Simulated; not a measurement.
LiF (rock salt), cell Li32F32, started from the crystal [in the run: it stayed crystalline; mean temperature 881 K (target 840 K)]; MD at a mean temperature of 881 K and a mean pressure of 0.1 GPa, 2.1 ps sampled (in preparation the cell's shape was held), k-points: Γ only, no spin polarisation or spin-orbit coupling.

Prepared at the same level. Nuclei are classical, so zero-point motion is missing. On the run's last frame a denser k-mesh moved the forces by 0.003 eV/Å rms, the static pressure by -0.09 GPa and the free energy by -1 meV/atom, which is about how far such values are converged. Warnings of the run: stress scf threshold loose, symmetry auto disabled.

Task: What coordination of F (bonds up to F-Li 2.90 Å); volume per atom does r2SCAN give?

Result: 
The coordination of F (bonds up to F-Li 2.90 Å) is 6.01 (6-fold 98 %) and the volume per atom is 8.9 Å³.
